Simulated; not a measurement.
A computed series for Ge: alloy series

The parent structure is Ge in the diamond structure (space group Fd-3m, No. 227; a = 5.7617 Å).

The other end (x = 1) is Sn in the diamond structure (space group Fd-3m, No. 227): 36.85 Å³/atom, gap zero.

Sn replaces a fraction x of Ge; each row is one arrangement (x, atoms in the cell, starting space group or random), fully relaxed.

Method: Kohn–Sham DFT with the PBE functional, run with PAW and 420 eV plane waves, no spin-orbit coupling.

Notes on the quantities. deviation of the volume from the linear: Vegard-type) interpolation; mixing energy: to 0.01 eV only: unlike meshes or grids.

| case | shortest interatomic distance | deviation of the volume from the linear | mixing energy | density |
|---|---|---|---|---|
| base | 2.495 Å | – | – | 5.05 g/cm³ |
| x(Sn) = 0.333, 6 atoms, P-3m1 | 2.510 Å | -0.3 % | +0.09 eV/atom | 5.19 g/cm³ |
| x(Sn) = 0.375, 8 atoms, Amm2 | 2.550 Å | -0.8 % | +0.06 eV/atom | 5.23 g/cm³ |
| x(Sn) = 0.5, 8 atoms, C2/m | 2.524 Å | -1.5 % | +0.05 eV/atom | 5.31 g/cm³ |
| x(Sn) = 0.5, 6 atoms, P3m1 | 2.633 Å | -0.3 % | +0.08 eV/atom | 5.25 g/cm³ |
| x(Sn) = 0.625, 8 atoms, Cm | 2.523 Å | -1.2 % | +0.04 eV/atom | 5.33 g/cm³ |
| x(Sn) = 0.625, 8 atoms, Pm | 2.516 Å | -1.1 % | +0.03 eV/atom | 5.32 g/cm³ |
| x(Sn) = 0.667, 6 atoms, P-3m1 | 2.687 Å | +0.1 % | +0.09 eV/atom | 5.27 g/cm³ |
| x(Sn) = 0.75, 8 atoms, Cm | 2.692 Å | -0.9 % | +0.03 eV/atom | 5.34 g/cm³ |
| x(Sn) = 0.833, 6 atoms, I-4m2 | [?] | [?] | +0.03 eV/atom | 5.34 g/cm³ |

Q: Fill in the withheld entries from the trend.

A: 
- x(Sn) = 0.833, 6 atoms, I-4m2, shortest interatomic distance: 2.744 Å
- x(Sn) = 0.833, 6 atoms, I-4m2, deviation of the volume from the linear: -0.5 %

These are small ordered cells, not random alloys; other orderings at the same x differ. No phonon test of stability was made. All final runs are without spin polarisation. A zero or small gap of Ge and Sn5Ge3 can be the functional's error rather than a property of the material.
